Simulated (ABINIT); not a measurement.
## A short convergence ladder for BP (R3m, 2 atoms in the cell)

```
BP
1.0
    0.00000     2.28135     2.28135
    2.28135     0.00000     2.28135
    2.28135     2.28135     0.00000
B P
1 1
Direct
  0.00633   0.00633   0.00633
  0.25000   0.25000   0.25000
```

Base method: PBE, norm-conserving pseudopotentials (PseudoDojo nc-sr-05 PBE standard) (plane waves; ABINIT).

Base settings: pseudos = [B.upf, P.upf]; ecut = 38 Ha; ixc = 11; occopt = 3; tsmear = 0.00183747 Ha; ngkpt = 7 7 7; nshiftk = 1; shiftk = 0 0 0; potentials = PseudoDojo nc-sr-05 PBE standard; nband = 9.

**The width of Fermi-Dirac smearing**

The mesh stays at the base's, so the ladder's end is converged at best in this setting alone.

Only quantities that move along the ladder and can be compared are tabulated.

| tsmear | free energy less the last step's (meV/atom) | pressure (GPa) | largest difference of a force vector from the last step's (eV/Å) |
|---|---|---|---|
| 0.0367493 Ha | -199.41 | 0.81 | 0.235 |
| 0.0183747 Ha | -17.85 | -1.37 | 0.078 |
| 0.00734986 Ha | -0.45 | -1.37 | 0.010 |
| 0.00367493 Ha | -0.01 | -1.35 | 0.001 |
| 0.00073499 Ha | 0.00 | -1.35 | 0.000 |

Widest tsmear that holds the free energy within 0.5 meV/atom of the last step, with all finer ones: 0.00734986 Ha; the step before is off by 18 meV/atom.

Widest tsmear that holds the forces within 0.02 eV/Å of the last step, with all finer ones: 0.00734986 Ha; the step before is off by 0.078 eV/Å.

Widest tsmear that holds the pressure within 0.2 GPa of the last step, with all finer ones: 0.0183747 Ha; the step before is off by 2.2 GPa.

On the base run: the starting cell has typed, rounded lattice constants, without a prior relaxation at this level. Its lattice was rescaled by up to half a per cent. One atom was moved a little off its site on purpose. In the base run, forces exceed 1 eV/Å.
